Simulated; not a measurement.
Carrier doping in CaO

Start from CaO in the rock salt structure (space group Fm-3m, No. 225).

```
CaO
1.0
    0.00000     2.38356     2.38356
    2.38356     0.00000     2.38356
    2.38356     2.38356     0.00000
Ca O
1 1
Cartesian
  0.00000   0.00000   0.00000
  2.38356   2.38356   2.38356
```

Carriers are added at fixed cell with a uniform background; the Fermi–Dirac width is that of 300 K.

All numbers come from PBEsol/PAW, no spin-orbit coupling.

Notes on the quantities. Fermi level from band edge: Fermi level relative to the doped band's edge (positive inside the band; to 0.05 eV).

```
case                      Fermi level from band edge  gap between the host's bands
------------------------  --------------------------  ----------------------------
undoped                                            –                       3.54 eV
electrons 5.0×10^20 cm⁻³                    +0.15 eV                       3.55 eV
electrons 1.5×10^21 cm⁻³                    +0.35 eV                       3.55 eV
electrons 3.0×10^21 cm⁻³                    +0.55 eV                       3.55 eV
electrons 1.0×10^22 cm⁻³                    +1.15 eV                       3.57 eV
holes 5.0×10^20 cm⁻³                        +0.05 eV                       3.57 eV
holes 1.5×10^21 cm⁻³                        +0.15 eV                       3.63 eV
holes 3.0×10^21 cm⁻³                        +0.20 eV                       3.72 eV
holes 1.0×10^22 cm⁻³                        +0.35 eV                       4.12 eV
```

Charged cell with a jellium background: band edges are those of the host's band count, energies are not comparable with the neutral cell, and many-body gap narrowing is missing. No phonon test of stability was made.
